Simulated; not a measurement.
TaS2: Ta vacancy, symmetric start

Start from a 27-atom supercell of TaS$_{2}$ in the CdI2 type structure (space group P-3m1, No. 164; a = 3.275 Å, c = 5.588 Å; layered, stacked along the Cartesian z axis) at its relaxed geometry. This is the undistorted 1T phase, held without the charge-density wave that real 1T-TaS$_{2}$ forms.

Modification: a neutral Ta vacancy, symmetric start, atoms relaxed at fixed cell.

Calculations: PBEsol-D3(BJ)/PAW, spin-orbit coupling left out, earlier PAW set. k-mesh 6×4×4 (Γ-centred); smearing 0.05 eV (Fermi–Dirac).

```csv
quantity,base,changed,shift
pressure,0.0 GPa,1.2 GPa,+1.2 GPa
energy gained by relaxation,–,0.61 eV,–
largest displacement of a host atom from its site in the perfect cell,–,0.12 Å,–
mean distance from the defect site to its nearest host atoms,4.62 bohr,4.50 bohr,-0.12 bohr
```

The cell is small, so the values are those of an ordered compound at a high defect concentration; dilute-limit values will differ. The vacancy lowers the symmetry, so part of the relaxation may be the host's own distortion towards a charge-density wave. The defect started on the symmetric site and kept its symmetry, so it may sit on a saddle. All final runs are without spin polarisation. An odd electron count without spin: TaS2. The defect cell is not spin-polarised.
